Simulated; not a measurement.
AlB2-type YGa2 was calculated with PBE (plane waves, PAW).

Settings: plane-wave cutoff 520 eV, scalar-relativistic PAW data made under PBE.

Computed at the level's own relaxed cell.

Question: What does this level give for the lattice parameter a and lattice parameter c?

Answer: 
- lattice parameter a = 4.219 Å
- lattice parameter c = 4.110 Å

Computed values are for the static lattice.

Computing time: around 2.5 core-minutes (rough).

The program is an electronic-structure code.
